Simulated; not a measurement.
The reference is BaTiO3 (space group P4mm, No. 99).

```yaml
crystal:
  lattice:
    - [3.98510, 0.00000, 0.00000]
    - [0.00000, 3.98510, 0.00000]
    - [0.00000, 0.00000, 4.20426]
  atoms:
    - { symbol: Ti, position: [0.50000, 0.50000, 0.45787] }
    - { symbol: Ba, position: [0.00000, 0.00000, 0.94066] }
    - { symbol: O, position: [0.50000, 0.50000, 0.88874] }
    - { symbol: O, position: [0.50000, 0.00000, 0.40937] }
    - { symbol: O, position: [0.00000, 0.50000, 0.40937] }
```

Method: plane-wave PAW DFT at the PBE level (unnamed code 420 eV), scalar-relativistic without spin-orbit coupling, earlier PAW set.

Before the change:

```
Quantity                         Result
-------------------  ------------------
Lattice parameter a             3.985 Å
Magnetic state       not spin-polarised
```

Perturbation: Gd takes the place of Ba on all its sites; the structure is relaxed again.

Tabulated Pauling electronegativity and covalent radius: Ba 0.89, 2.15 Å; Gd 1.20, 1.96 Å.

Question: What does the calculation give for the lattice parameter a after the change?

Answer: The lattice parameter a decreases by 0.060 Å, from 3.985 Å to 3.925 Å.

Question: What happens to the magnetic state?

Answer: The magnetic state changes from not spin-polarised to ferromagnetic.

The magnetic state is the one reached from the starting moments; the real material's order can differ, and small cells can't hold many antiferromagnetic ones. The state of the 4f shell was not checked for lower solutions. Stability against distortions was not tested. As relaxed here, GdTiO3 is a hypothetical phase, not in the database extracts checked. No Hubbard U is applied, and correlation can decide whether such a compound is a metal. Spin-polarised in the final run: GdTiO3; the other runs are not.
